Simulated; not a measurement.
TiCu (P4/nmm, No. 129), treated with r²SCAN (plane waves, PAW).

Numerical settings: plane-wave cutoff 560 eV, 18×18×10 k mesh (along the axes of the cell as run), Fermi–Dirac smearing 0.05 eV, no spin polarisation, scalar-relativistic PAW data made under PBE.

Computed at the level's own relaxed cell.

Q: What does this level give for the equilibrium lattice constant a, lattice parameter c and bulk modulus?

A: 
- equilibrium lattice constant a: 3.101 Å
- lattice parameter c: 5.874 Å
- bulk modulus: 144 GPa

The run finds no gap.

Note: the bulk modulus is −V dP/dV from two relaxed cells at ±2 % in volume.

The computed numbers hold no vibrational or temperature effects.

It cost very roughly 7 core-minutes of CPU time.

The program is an electronic-structure code.
